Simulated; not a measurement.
Effect of Si on a Al site, symmetric start on AlCr2C

Base system: a 16-atom supercell of AlCr2C (space group P6_3/mmc, No. 194; a = 2.812 Å, c = 12.599 Å; non-magnetic) at its relaxed geometry.

Perturbation: one Al atom is replaced by Si, atoms relaxed at fixed cell.

Computed with Kohn–Sham DFT with the PBEsol functional, run with PAW and 420 eV plane waves, no spin-orbit coupling. Settings: 7×12×3 k-points, 0.05 eV Fermi–Dirac smearing.

- Pressure: -2.9 GPa (base 0.0 GPa)
- Energy gained by relaxation: 0.15 eV
- Largest displacement of a host atom from its site in the perfect cell: 0.11 Å
- Mean distance from the defect site to its nearest host atoms: 2.56 Å (base 2.64 Å)

Other magnetic orders, which the real material may have, were not ruled out. The cell is small, so the values are those of an ordered compound at a high defect concentration; dilute-limit values will differ. The defect started on the symmetric site and kept its symmetry, so it may sit on a saddle. Starting moments died away, wholly or in part, for Si on a Al site and the base; another magnetic solution may exist. Spin-polarised in the final run: Si on a Al site; the other runs are not. The defect cell ends with a net moment of 0.4 μB, which hangs on the mesh and smearing, but its absolute moment is 3.8 μB: opposed moments largely cancel. The changes from the non-magnetic base therefore mix the effect of Si with that of magnetism.
